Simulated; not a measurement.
# MoS2: S → Si

Base system: MoS₂ in the 3R-MoS2 type structure (space group R3m, No. 160; a = 3.1531 Å, c = 17.9913 Å (hexagonal axes); layered, stacked along the Cartesian z axis).

Now apply this change: every S is replaced by Si; the structure is relaxed again.

Method: PBE-D3(BJ)/PAW, without spin-orbit coupling. Γ-centred 19×19×19 mesh, Fermi–Dirac width 0.05 eV, for the changed cell.

The volume per atom falls by 3.09 Å³ to 14.12 Å³ and the c/a ratio goes up by 0.362 to 6.068. The space group is still R3m (No. 160) and the shortest interatomic distance rises by 0.163 Å, from 2.399 Å to 2.562 Å. The band gap goes from 0.77 eV to zero.

Cost of the whole job for the changed cell (relaxation, final SCF and bands): about 8 core-minutes (a rough figure).

No phonon test of stability was made. As relaxed here, MoSi2 is a hypothetical phase, not in the database extracts checked. All final runs are without spin polarisation. MoSi2 has a high density of states at the Fermi level and may be magnetic at this level. The D3 term's C6 switches between coordination references near this geometry, which can add small steps to energies.
